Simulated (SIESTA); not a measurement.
Worked example: self-consistent single point of LiBeSb (P6_3mc, 6 atoms in the cell) in SIESTA.

Level of theory: LDA PW92, numerical atomic orbitals DZP, PseudoDojo LDA standard norm-conserving potentials (rewritten from UPF to PSML) in SIESTA.

The change in words: lattice scaled by 0.98. Reference geometry:
```xyz
6
Lattice="4.1724 0.0000 0.0000 -2.0862 3.6134 0.0000 0.0000 0.0000 6.7808" Properties=species:S:1:pos:R:3 pbc="T T T"
Li     0.0000     0.0000     4.4251
Li     0.0000     0.0000     1.0347
Be     2.0862     1.2045     3.4394
Be     0.0000     2.4090     0.0490
Sb     2.0862     1.2045     6.0361
Sb     0.0000     2.4090     2.6457
```

Reference input (self-consistent single point, DFT, LDA PW92, numerical atomic orbitals DZP, PseudoDojo LDA standard norm-conserving potentials (rewritten from UPF to PSML)): XC.functional = LDA; XC.authors = PW92; potentials = PseudoDojo LDA standard; PAO.BasisSize = DZP; PAO.EnergyShift = 0.01 Ry; MeshCutoff = 350 Ry; kgrid.MonkhorstPack = 9 9 5; OccupationFunction = FD; ElectronicTemperature = 50 meV; PAO.Polarization.NonPerturbative = true; MaxSCFIterations = 150; SCF.Mixer.Method = Pulay. This run's input differs from it in these lines:

```diff
@@ -13,5 +13,5 @@
 %block LatticeVectors
-     7.884749974    0.000000000    0.000000000
-    -3.942374987    6.828393071    0.000000000
-     0.000000000    0.000000000   12.813836009
+     7.727054219    0.000000000    0.000000000
+    -3.863528054    6.691824453    0.000000000
+     0.000000000    0.000000000   12.557558910
 %endblock LatticeVectors
@@ -19,8 +19,8 @@
 %block AtomicCoordinatesAndAtomicSpecies
-     0.000000000    0.000000000    4.425143554  1
-     0.000000000    0.000000000    1.034748554  1
-     2.086217086    1.204475462    3.439420112  2
-    -0.000002086    2.408954538    0.049025112  2
-     2.086217086    1.204475462    6.036123642  3
-    -0.000002086    2.408954538    2.645728642  3
+     0.000000000    0.000000000    4.336640552  1
+     0.000000000    0.000000000    1.014053552  1
+     2.044492378    1.180385820    3.370631608  2
+    -0.000002378    2.360775180    0.048044608  2
+     2.044492378    1.180385820    5.915400991  3
+    -0.000002378    2.360775180    2.592813991  3
 %endblock AtomicCoordinatesAndAtomicSpecies
```

Log, with long lists cut:

```
        iscf     Eharris(eV)        E_KS(eV)     FreeEng(eV)     dDmax    Ef(eV) dHmax(eV)
   scf:    1    -6038.130904    -6070.618863    -6070.618866  1.151195 -6.020375  9.409051
   scf:    2    -6073.869791    -6072.304390    -6072.304396  0.223362 -5.982090  7.285435
   scf:    3    -6075.994191    -6074.763864    -6074.763865  0.630786 -5.893167  0.486731
   scf:    4    -6074.764480    -6074.766115    -6074.766116  0.035062 -5.889874  0.370413
   scf:    5    -6074.782959    -6074.775384    -6074.775385  0.011724 -5.859453  0.130916
   scf:    6    -6074.776195    -6074.775818    -6074.775819  0.003922 -5.859848  0.078246
   scf:    7    -6074.776202    -6074.776049    -6074.776050  0.005336 -5.862677  0.009928
   scf:    8    -6074.776059    -6074.776054    -6074.776055  0.000800 -5.863526  0.004382
   scf:    9    -6074.776056    -6074.776055    -6074.776056  0.000405 -5.863598  0.000406
   scf:   10    -6074.776055    -6074.776055    -6074.776056  0.000008 -5.863578  0.000098
SCF Convergence by DM+H criterion
max |DM_out - DM_in|         :     0.0000080396
max |H_out - H_in|      (eV) :     0.0000978425
SCF cycle converged after 10 iterations

Using DM_out to compute the final energy and forces

siesta: E_KS(eV) =            -6074.7761

siesta: E_KS - E_eggbox =     -6074.7761

siesta: Atomic forces (eV/Ang):
     1    0.000002   -0.000001    0.037776
     2   -0.000002    0.000001    0.037776
     3   -0.000021    0.000012   -0.016165
     4    0.000021   -0.000012   -0.016165
     5    0.000031   -0.000018   -0.019665
     6   -0.000031    0.000018   -0.019664
   Tot   -0.000000   -0.000000    0.003893
   Max    0.037776
   Res    0.015184    sqrt( Sum f_i^2 / 3N )
   Max    0.037776    constrained

   [... lines left out ...]
siesta: FreeEng =     -6074.776056
siesta: Cell volume =         96.220392 Ang**3
siesta:         -17.12722773        -16.95168880  kBar
   [... lines left out ...]
              2.003   2.005   2.003   2.005   2.003   0.054   0.041   0.089

              0.041   0.054

mulliken: Qtot =       44.000

Mulliken Atomic Populations:
Atom #   charge [q] valence [e]  Species
     1    -0.367908    3.367908  Li
     2    -0.367908    3.367908  Li
     3     0.145845    3.854155  Be
     4     0.145845    3.854155  Be
     5     0.222063   14.777937  Sb
     6     0.222063   14.777937  Sb
 Total    -0.000000
```

The run converged in 10 iterations. Against the reference run the free energy goes down by 23.0 meV/atom, the pressure goes from -5.43 to -1.71 GPa, the largest force goes from 0.023 to 0.038 eV/Å and the gap on the mesh goes from 1.048 to 1.005 eV.

The starting cell comes from a database of computed structures (which also holds hypothetical and non-ambient phases and stackings), without a prior relaxation at this level. For this run, on top of that: lattice scaled by 0.98. Spin-orbit coupling is off. Values carry the incompleteness of an atom-centred basis. Mulliken charges depend strongly on that basis: the negative Li and positive Sb here are an artefact of how overlapping orbitals are shared out, not the real direction of charge transfer.
